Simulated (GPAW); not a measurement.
```yaml
crystal:
  lattice:
    - [3.35527, 0.00000, 0.00000]
    - [-1.67764, 2.90575, 0.00000]
    - [0.00000, 0.00000, 16.78371]
  atoms:
    - { symbol: Ti, position: [0.99754, 0.99573, 0.50225] }
    - { symbol: S, position: [0.33380, 0.66061, 0.58227] }
    - { symbol: S, position: [0.66866, 0.34366, 0.41548] }
```

Level of theory: PBE, GPAW PAW datasets PBE (gpaw-data 1.0.1) (plane waves; GPAW 25.7.0).

The set-up and first iterations of a GPAW log for a sheet of TiS₂ (3 atoms in the cell):

```
Input parameters:
  convergence: {density: 1e-05}
  kpts: {gamma: True,
         size: (8, 8, 1)}
  maxiter: 120
  mode: {ecut: 850,
         name: pw}
  nbands: -9
  occupations: {name: methfessel-paxton,
                order: 0,
                width: 0.136}
  symmetry: {symmorphic: False,
             tolerance: 0.0005}
  xc: PBE

species:
  Ti:
    name: Titanium
    Z: 22.0
    valence: 12
    core: 10
    charge: 0.0
    file: Ti.PBE.gz

    # Using partial waves for Ti as LCAO basis

  S:
    name: Sulfur
    Z: 16.0
    valence: 6
    core: 10
    charge: 0.0
    file: S.PBE.gz

    # Using partial waves for S as LCAO basis

Reference energy: -44939.254077  # eV

Spin-paired calculation

Convergence criteria:
 Maximum [total energy] change in last 3 cyles: 0.0005 eV / valence electron
 Maximum integral of absolute [dens]ity change: 1e-05 electrons / valence electron
   [... lines left out ...]

Occupation numbers: Methfessel-Paxton:
  width: 0.1360  # eV
  order: 0

Eigensolver

Densities:
  Coarse grid: 24*24*120 grid
  Fine grid: 48*48*240 grid
  Total Charge: 0.000000

Density mixing:
  Method: separate
  Backend: pulay
  Linear mixing parameter: 0.05
  old densities: 5
  Damping of long wavelength oscillations: 50

Hamiltonian:
  XC and Coulomb potentials evaluated on a 48*48*240 grid
  External potential:
    NoExternalPotential

XC parameters: PBE with 2 nearest neighbor stencil

Number of atoms: 3
Number of atomic orbitals: 21
Number of bands in calculation: 21
Number of valence electrons: 24
Bands to converge: occupied

Density initialized from atomic densities
  21 bands from LCAO basis set

Atomic positions and initial magnetic moments

Positions:
   0 Ti    -0.001104   -0.012408    8.429617    ( 0.0000,  0.0000,  0.0000)
   1 S      0.011733    1.919563    9.772683    ( 0.0000,  0.0000,  0.0000)
   2 S      1.667006    0.998599    6.973278    ( 0.0000,  0.0000,  0.0000)

Unit cell:
           periodic     x           y           z      points  spacing
  1. axis:    yes    3.355274    0.000000    0.000000    24     0.1211
  2. axis:    yes   -1.677637    2.905752    0.000000    24     0.1211
  3. axis:    yes    0.000000    0.000000   16.783707   120     0.1399

  Lengths:   3.355274   3.355274  16.783707
  Angles:   90.000000  90.000000 120.000004

Effective grid spacing dv^(1/3) = 0.1333
     iter     time        total  log10-change:
                         energy   eigst   dens
iter:   1 --:--:--   -19.460387
iter:   2 --:--:--   -19.283606   -0.81  -1.13
iter:   3 --:--:--   -18.818099   -1.63  -1.17
iter:   4 --:--:--   -18.753569   -2.37  -1.35
iter:   5 --:--:--   -18.824058   -1.33  -1.43
iter:   6 --:--:--   -18.774113   -2.50  -1.61
iter:   7 --:--:--   -18.722237   -2.29  -1.73
iter:   8 --:--:--   -18.711848   -2.39  -1.95
iter:   9 --:--:--   -18.711141c  -3.86  -2.63
iter:  10 --:--:--   -18.711082c  -4.71  -2.75
iter:  11 --:--:--   -18.711030c  -4.28  -2.79
iter:  12 --:--:--   -18.710923c  -4.63  -3.09
iter:  13 --:--:--   -18.710923c  -5.57  -3.49
```

### Question
Will this run converge, and how will it end?

### Answer
The run converged in 28 iterations. Its thresholds were met; that alone does not show that basis and mesh suffice. It ends on: free energy E − TS (from the program's reference atoms) -18.7147 eV; Fermi level (on the code's own zero) -1.63 eV; pressure averaged over the cell with its vacuum 1.90 GPa; largest force (vector length) 1.126 eV/Å. The log goes on:

```
   [... 3 lines left out ...]
iter:  17 --:--:--   -18.710914c  -6.79  -3.74
iter:  18 --:--:--   -18.710913c  -6.38  -3.78
iter:  19 --:--:--   -18.710912c  -6.98  -4.03
iter:  20 --:--:--   -18.710911c  -7.26  -4.14
iter:  21 --:--:--   -18.710911c  -7.59c -4.25
iter:  22 --:--:--   -18.710911c  -7.58c -4.33
iter:  23 --:--:--   -18.710911c  -8.19c -4.58
iter:  24 --:--:--   -18.710911c  -8.31c -4.68
iter:  25 --:--:--   -18.710911c  -8.87c -4.75
iter:  26 --:--:--   -18.710911c  -8.89c -4.80
iter:  27 --:--:--   -18.710911c  -9.10c -4.90
iter:  28 --:--:--   -18.710911c  -9.50c -5.08c
Converged after 28 iterations.

Dipole moment: (0.044079, 0.219851, 0.023246) |e|*Ang

Energy contributions relative to reference atoms: (reference = -44939.254077)

Kinetic:        +25.997610
Potential:      -27.566997
External:        +0.000000
XC:             -17.453367
Entropy (-ST):   -0.007642
Local:           +0.315663
SIC:             +0.000000
--------------------------
Free energy:    -18.714732
Extrapolated:   -18.710911

Showing only first 2 kpts
 Kpt  Band  Eigenvalues  Occupancy
  0    10     -1.60064    0.78281
  0    11     -1.54806    0.41083
  0    12     -1.17457    0.00000
  0    13     -1.15225    0.00000

  1    10     -2.75415    2.00000
  1    11     -2.26707    2.00000
  1    12     -0.99954    0.00000
  1    13     -0.46934    0.00000

Fermi level: -1.62715

No gap
No difference between direct/indirect transitions
Energy (eV): -18.710911

Forces in eV/Ang:
  0 Ti    0.03177    0.03028   -0.87239
  1 S    -0.09882    0.14689    1.11248
  2 S     0.06702   -0.17731   -0.23878

Stress tensor:
    -0.011399    -0.000534     0.001407
    -0.000534    -0.013155    -0.002783
     0.001407    -0.002783    -0.011009
Stress (GPa, Voigt): [-1.8264 -2.1077 -1.7638 -0.4458  0.2254 -0.0856]
```

For comparison: a first run was changed to give this one (lattice scaled in the plane by 0.98), and from it to this one the free energy goes up by 15.9 meV/atom and the largest force goes from 0.779 to 1.126 eV/Å.

The starting cell was generated: these elements placed on a structure prototype, without a prior relaxation; it need not be a known phase or ordering of this composition. Its atoms were displaced at random. For this run, on top of that: lattice scaled in the plane by 0.98. Spin polarisation is off, so a magnetic state, if there is one, cannot be reached. Forces in this geometry exceed 1 eV/Å.

The run was DFT PBE, plane waves, GPAW PAW datasets PBE (gpaw-data 1.0.1). Main settings of its input:

| key | value |
|---|---|
| mode | pw |
| ecut | 850 eV |
| xc | PBE |
| kpts | 8 8 1 |
| mesh shift (steps) | 0 0 0 |
| occupations.name | methfessel-paxton |
| occupations.width | 0.136 eV |
| occupations.order | 0 |
| nbands | -9 |
| convergence.density | 1e-05 e/electron |
| symmetry.symmorphic | false |
| symmetry.tolerance | 0.0005 |
